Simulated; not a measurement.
Start from NbN in the rock salt structure (space group Fm-3m, No. 225; a = 4.380 Å).

Levels (PAW): PBEsol (420 eV, no spin-orbit coupling); r2SCAN (500 eV, scalar-relativistic without spin-orbit coupling).

The geometry is relaxed with PBEsol.

| Item | Result |
|---|---|
| PBEsol pressure | 0.0 GPa |

**Question.** How does going to r2SCAN change the pressure?

**Answer.** The pressure goes from zero to 7.2 GPa.

Single points use the geometry relaxed with PBEsol. Their cutoffs differ, which shifts pressures a little. Whether these cells are dynamically stable was not tested. All final runs are without spin polarisation.
